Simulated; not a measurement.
Start from NaCl in the rock salt structure (space group Fm-3m, No. 225; a = 5.6955 Å). Axes: x, y, z lie along the cube axes.

Calculations: PBE, PAW, 420 eV (scalar-relativistic without spin-orbit coupling).

Before the change:

| Property | Result |
|---|---|
| Band gap | 5.00 eV |

The change: biaxial strain +3.00 %, plane normal [001], relaxed out of plane (Cartesian); in-plane vectors clamped, the third vector and the atoms free.

Problem. What does the calculation give for the out-of-plane strain and band gap after the change?

Solution. The out-of-plane strain is -1.40 %; the band gap decreases by 0.173 eV (5.00 eV → 4.82 eV).

No phonon test of stability was made.
